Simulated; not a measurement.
The parent structure is a 12-atom supercell of ZrB$_{2}$ (space group P6/mmm, No. 191; a = 3.171 Å, c = 3.541 Å) at its relaxed geometry.

(Cell as relaxed with PBE.)

Levels (PAW): PBE (420 eV, no spin-orbit coupling); r2SCAN (500 eV, spin-orbit coupling left out).

Each level relaxes its own structure.

It is then changed as follows: a neutral Sr on a Zr site, atoms relaxed at fixed cell, starting from a slightly rattled geometry.

```tsv
quantity	PBE	r2SCAN
pressure	18.1 GPa	19.0 GPa
largest displacement of a host atom from its site in the perfect cell	0.07 Å	0.07 Å
```

PBE's pressure lies 0.9 GPa below r2SCAN's; the two agree on the largest displacement of a host atom from its site in the perfect cell. Neither level is exact; r2SCAN is the comparison here, not a measurement.

The cell is small, so the values are those of an ordered compound at a high defect concentration; dilute-limit values will differ. All final runs are without spin polarisation.
